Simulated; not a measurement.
Consider Ce in the fcc (Cu type) structure (space group Fm-3m, No. 225; a = 4.732 Å).

Method: PBE, PAW, 420 eV (no spin-orbit coupling).

Base values:

The space group is Fm-3m (No. 225). The shortest interatomic distance comes out as 3.346 Å.

The change: the moments start antiparallel in the pattern ↑↓ in a 2-atom cell (cell doubled with q = (0, 0, 1/2) in the reciprocal basis of the base), and the cell is relaxed again.

Starting cell:

```yaml
crystal:
  lattice:
    - [-2.36603, 2.36603, 0.00000]
    - [-2.36603, 0.00000, -2.36603]
    - [-4.73205, -2.36603, 2.36603]
  atoms:
    - { symbol: Ce, position: [0.00000, 0.00000, 0.00000] }
    - { symbol: Ce, position: [0.50000, 0.50000, 0.50000] }
```

Signs of the starting moments, in the order of the atoms: + −.

Problem. Predict the new space group, shortest interatomic distance and energy relative to the base.

Solution. The starting moments die away, so the crystal returns to the non-magnetic fcc state of the base. The space group stays Fm-3m (No. 225), within a tolerance of 0.01 Å; the shortest interatomic distance is the same within the noise of the k-meshes (3.344 Å, against 3.346 Å in the base); the energy stays essentially unchanged (the same within 0.001 eV per atom).

The 4f electrons are in the valence with no U and their state was not checked, so volumes and moments can be off. Stability against distortions was not tested. Starting moments died away, wholly or in part, for ↑↓ start, q = (0, 0, 1/2), 2 atoms and the base; another magnetic solution may exist. All final runs are without spin polarisation.
